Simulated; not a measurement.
# SnS in the GeS type structure (space group Pnma, No. 62; layered, stacked along the Cartesian x axis)

```
CELL_PARAMETERS angstrom
     11.18379     0.00000     0.00000
      0.00000     3.95749     0.00000
      0.00000     0.00000     4.44252
ATOMIC_POSITIONS crystal
  Sn 0.11865 0.25000 0.12831
  Sn 0.38135 0.75000 0.62831
  Sn 0.88135 0.75000 0.87169
  Sn 0.61865 0.25000 0.37169
  S  0.85003 0.25000 0.48504
  S  0.64997 0.75000 0.98504
  S  0.14997 0.75000 0.51496
  S  0.35003 0.25000 0.01496
```

All numbers come from r2SCAN+rVV10, no spin-orbit coupling, earlier PAW set. Γ-centred 3×8×8 mesh, Fermi–Dirac width 0.05 eV.

The volume per atom is 24.58 Å³. The density comes out as 5.09 g/cm³. The band gap is 1.02 eV, indirect, Γ–Z (83 % along) → Y–Γ (33 % along) and the electron mass is 0.82 mₑ along a, 0.19 mₑ along b, 0.24 mₑ along c. The total energy is -3471.513 eV/atom (σ→0; compares only within this code and set-up).

Masses are band curvatures over ±0.01 Å⁻¹ around the edge. Whether these cells are dynamically stable was not tested.
